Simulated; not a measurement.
**How the surface energy of the (110) face (lowest termination tried) of CsCl-type CsCl moves with the method**

No measured value is used here.

```csv
level (code),value (J/m²)
PBE,0.14
PBEsol,0.17
r²SCAN,0.19
```

Computed faces are unreconstructed. Each level is taken at its own relaxed cell. The program's density-functional and Hartree–Fock values are scalar-relativistic unless marked +SOC, with PAW data made under PBE.

The program is a code for electronic structure.
